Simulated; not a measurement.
Start from ZnF$_{2}$ in the rutile structure (space group P4_2/mnm, No. 136).

```
CELL_PARAMETERS angstrom
      4.80114     0.00000     0.00000
      0.00000     4.80114     0.00000
      0.00000     0.00000     3.17490
ATOMIC_POSITIONS crystal
  Zn 0.00000 0.00000 0.00000
  Zn 0.50000 0.50000 0.50000
  F  0.30440 0.30440 0.00000
  F  0.80440 0.19560 0.50000
  F  0.19560 0.80440 0.50000
  F  0.69560 0.69560 0.00000
```

Cartesian axes are those of the cell as printed.

Method: PBE, PAW, cutoff 420 eV, spin-orbit coupling left out.

The change: the cell is stretched by 0.60 % along z with no lateral relaxation, atoms relaxed at fixed cell.

Problem. Predict the stress tensor and what it implies for the stiffness.

Solution. Stress of the strained cell less that of the base (GPa, compression positive):
```
  -0.48    0.00    0.00
   0.00   -0.48    0.00
   0.00    0.00   -1.06
```

Then −Δσ_ii/ε with ε = 0.0060 gives relaxed-ion elastic constants: C33 ≈ 177 GPa, C13 ≈ 81 GPa and C23 ≈ 81 GPa.

No phonon test of stability was made.
